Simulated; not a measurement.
# Input and output of a self-consistent single point for AgCl (Fm-3m, 2 atoms in the cell) (unnamed code)

Computed with PBEsol, PAW files made with PBE (plane waves; the unnamed code).

The input file:

Unnamed-code input:
```yaml
crystal:
  lattice:
    - [0.000000, 2.772665, 2.772665]
    - [2.772665, 0.000000, 2.772665]
    - [2.772665, 2.772665, 0.000000]
  atoms:
    - { symbol: Ag, position: [0.000000, 0.000000, 0.000000] }
    - { symbol: Cl, position: [0.500000, 0.500000, 0.500000] }
kpoints:
  mp_grid: { grid: [10, 10, 10] }
hamiltonian:
  xc: pbesol
  pseudopotentials: { paw: { folder: ./paw }, kind: paw }
scf:
  occupations: { method: fixed }
output:
  forces: true
  eigenvalues: true
  stress: true
```

The program printed (abridged):

```
WARN basis.ecutwfc = 420 eV, the default
WARN dft: RAYON_NUM_THREADS=1 ignored (pool sized by the plan → 1); use --threads N
Pseudopotentials: kind: paw
Pseudopotential: Ag, paw, valence charge 19
Pseudopotential: Cl, paw, valence charge 7
Crystal: 2 atoms, lattice volume = 42.631 Å³
Basis set: ecut = 420 eV, 869 PW (Γ), exchange–correlation on 54×54×54 points (8 copies of the dense FFT grid, shifted against one another)
Bands: 17, of which v1, the nominal top of the filled ones, is band 13 counted from 1 (12 counted from 0)
Symmetry: 48 space group operations
Space group: Fm-3m (ITA 225), of the structure as read, at distance tolerance 3.5e-5 Å
k-points: 47 of 1000
PAW frozen core: Ag, regenerated for the run's functional, and the local potential with it
PAW frozen core: Cl, regenerated for the run's functional, and the local potential with it
Initial density: superposition of atomic densities (chi_scale 0.1, normalization cell, long waves kept (reshape's long-wave potential 0.00 eV rms))
Initial wavefunctions: pseudopotential atomic-orbital guess
Eigensolver: davidson
Functional: x = pbesol(κ = 0.804, μ = 0.12345679012345678), c = pbesol(β = 0.046)
SCF iter   1: F=—  HF=-8584.466837 eV  |F-HF|=—  |Δ(HF+E_count)|=         —  Δρ=5.90e-2  dr2=1.98e0  ethr=3.10e-3  ⟨swp⟩=4.5  Hψ=3399  notcnv=0  defer=88
all-band conjugate gradients solve this SCF's bands
preconditioner: auto → none
SCF iter   2: F=—  HF=-8583.996286 eV  |F-HF|=—  |Δ(HF+E_count)|=   4.71e-1  Δρ=3.66e-2  dr2=5.53e-1  ethr=3.10e-3  ⟨swp⟩=3.1  Hψ=2081  notcnv=0  defer=66
SCF iter   3: F=—  HF=-8583.838897 eV  |F-HF|=—  |Δ(HF+E_count)|=   1.57e-1  Δρ=5.80e-3  dr2=5.10e-3  ethr=2.13e-3  ⟨swp⟩=2.4  Hψ=1576  notcnv=0  defer=89
SCF iter   4: F=—  HF=-8583.842454 eV  |F-HF|=—  |Δ(HF+E_count)|=   3.56e-3  Δρ=2.70e-3  dr2=1.87e-3  ethr=1.96e-5  ⟨swp⟩=2.8  Hψ=1450  notcnv=0  defer=92
SCF iter   5: F=—  HF=-8583.842362 eV  |F-HF|=—  |Δ(HF+E_count)|=   9.20e-5  Δρ=5.61e-4  dr2=1.69e-4  ethr=7.21e-6  ⟨swp⟩=2.2  Hψ=1444  notcnv=0  defer=92
SCF iter   6: F=—  HF=-8583.842326 eV  |F-HF|=—  |Δ(HF+E_count)|=   3.65e-5  Δρ=2.89e-4  dr2=4.26e-5  ethr=6.50e-7  ⟨swp⟩=2.1  Hψ=1204  notcnv=0  defer=54
SCF iter   7: F=—  HF=-8583.842317 eV  |F-HF|=—  |Δ(HF+E_count)|=   8.59e-6  Δρ=8.00e-5  dr2=3.29e-6  ethr=1.64e-7  ⟨swp⟩=2.2  Hψ=1060  notcnv=0
SCF iter   8: F=-8583.842316 eV  HF=-8583.842316 eV  |F-HF|=3.22e-8  |Δ(HF+E_count)|=   9.18e-7  Δρ=8.94e-6  dr2=4.02e-8  ethr=3.85e-10  ⟨swp⟩=6.0  Hψ=4831  notcnv=0
SCF 1 converged in 8 iterations: F = -8583.842316 eV  dr2 = 4.02e-8
SCF converged after 8 iterations
Free energy (F): -8583.842316 eV
Harris-Foulkes:  -8583.842316 eV  (|F-HF|=3.22e-8)
Internal energy: -8583.842316 eV  (E = F + TS)
E sigma→0 (E₀):  -8583.842316 eV
Fermi energy:    7.952113 eV
--- Per-component energies (eV) ---
  E_band       = -362.690951
  E_kinetic    = 620.346650
  E_local      = -3093.338767  (includes V_loc(G=0)·N_el)
  E_nonlocal   = 68.932555
  E_hartree    = 1431.140303
  E_xc         = -261.942876
  E_vxc        = -313.596313  (∫ρ·V_xc dr)
  E_paw        = -4532.383634  (= ΣΔE_a)
  E_vpaw       = -507.301321  (= ΣTr[D̂ρ^β])
  E_aug_tail   = 0.000487  (compensation charges beyond the density's cutoff)
  E_ewald      = -2816.998207
  E_core_change = 0.401172  (= ΣΔE_core)
  E_smearing   = -0.000000  (= −TS)
  E_closure    = 0.000000  (closes the sum)
  Σ components = -8583.842316   (vs F -8583.842316, Δ=0.00e0)
--- Forces (eV/Å), atoms counted from 1 ---
  atom   1  Ag    -0.00000000     0.00000000    -0.00000000
  atom   2  Cl     0.00000000     0.00000000     0.00000000
  max |Σ_I F_I| component: 5.92e-30 eV/Å
--- Stress (GPa, compression-positive) ---
       -2.596184       0.000000      -0.000000
        0.000000      -2.596184      -0.000000
       -0.000000      -0.000000      -2.596184
  P = ⅓ Tr σ = -2.5962 GPa (-25.962 kbar)
  The stress holds the Pulay correction. Without it, at fixed plane waves, as pw.x and ABINIT print it: P = -2.6330 GPa
--- Band table (eV; the first three rows and the last of 47) ---
  k-point 0: bands = ["-81.7102", "-45.2600", "-45.2600", "-45.2600", "-7.1917", "5.4749", "5.4749", "5.4749", "5.5132", "5.5132", "5.6219", "5.6219", "5.6219", "8.6851", "18.5250", "18.5250", "18.5250"]
  k-point 1: bands = ["-81.7102", "-45.2603", "-45.2600", "-45.2600", "-7.1515", "4.9633", "4.9659", "4.9659", "5.5124", "5.5124", "5.7408", "6.2127", "6.2127", "9.1851", "17.5467", "18.3665", "18.3665"]
  k-point 2: bands = ["-81.7101", "-45.2610", "-45.2601", "-45.2601", "-7.0431", "4.1206", "4.4604", "4.4604", "5.6026", "5.6026", "5.8516", "6.8477", "6.8477", "10.2118", "16.1754", "17.4835", "17.4835"]
  k-point 46: bands = ["-81.7100", "-45.2622", "-45.2617", "-45.2612", "-6.6881", "3.7757", "3.7788", "4.0676", "5.8429", "5.9640", "5.9746", "5.9865", "6.6941", "11.7651", "15.5587", "15.8039", "16.1491"]
```

The run converged in 8 iterations.

The starting cell comes from a database of computed structures (which also holds hypothetical and non-ambient phases and stackings), without a prior relaxation at this level. The unnamed code's pressure includes its estimate of the finite-basis (Pulay) stress.
